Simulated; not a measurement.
Response to strain in In2HgTe4

The reference is In₂HgTe₄ (space group I-4, No. 82; a = 6.231 Å, c = 12.405 Å). Axes: x, y, z lie along a, b, c of the conventional cell.

Strains are applied to the cell and any free atomic positions relax; under biaxial strain the out-of-plane vector relaxes too.

Method: PBEsol (plane waves to 420 eV, PAW, spin-orbit coupling left out).

```json
[
 {"biaxial strain, plane normal [001], relaxed out of plane (%)": "-3", "out-of-plane strain (%)": "3.14"},
 {"biaxial strain, plane normal [001], relaxed out of plane (%)": "-2.25", "out-of-plane strain (%)": "?"},
 {"biaxial strain, plane normal [001], relaxed out of plane (%)": "-1.5", "out-of-plane strain (%)": "1.57"},
 {"biaxial strain, plane normal [001], relaxed out of plane (%)": "-0.75", "out-of-plane strain (%)": "0.79"},
 {"biaxial strain, plane normal [001], relaxed out of plane (%)": "0", "out-of-plane strain (%)": "0.00"}
]
```

Fit ε⊥ = −νε + γε² (strains in %) to the rows shown and predict the withheld row.

Least squares on the printed values gives ν = 1.05 (the biaxial Poisson response) and γ = -0.001 (largest residual 0.00 %); this predicts 2.36 %, and the run gives 2.36 %, in agreement.

Whether these cells are dynamically stable was not tested.

The program is a code for electronic structure.
